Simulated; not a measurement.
# Zn: Zn → In

The reference is Zn in the hcp (Mg type) structure (space group P6_3/mmc, No. 194; a = 2.647 Å, c = 4.678 Å).

The change: In takes the place of Zn on all its sites, then cell and atoms are relaxed.

The values are results of r2SCAN, PAW, 500 eV (no spin-orbit coupling), earlier PAW set, not measurements. Settings: 16×16×9 k-points, 0.05 eV Fermi–Dirac smearing, for the changed cell.

The volume per atom goes up by 12.24 Å³, from 14.19 Å³ to 26.43 Å³ and the lattice parameter a rises by 0.687 Å, from 2.647 Å to 3.334 Å. The c/a ratio shrinks by 0.120 (1.768 → 1.648) and the space group remains P6_3/mmc (No. 194). The shortest interatomic distance goes up by 0.687 Å, from 2.647 Å to 3.334 Å and the band gap stays zero.

Final structure:

```yaml
crystal:
  lattice:
    - [3.33367, 0.00000, 0.00000]
    - [-1.66683, 2.88704, 0.00000]
    - [0.00000, 0.00000, 5.49272]
  atoms:
    - { symbol: In, position: [0.33333, 0.66667, 0.75000] }
    - { symbol: In, position: [0.66667, 0.33333, 0.25000] }
```

Cost of the whole job for the changed cell (relaxation, final SCF and bands): about 2.5 core-minutes (a rough figure).

Stability against distortions was not tested. For In in this form, whether it has been made was not checked. This is not the structure that In has at room temperature and ambient pressure.
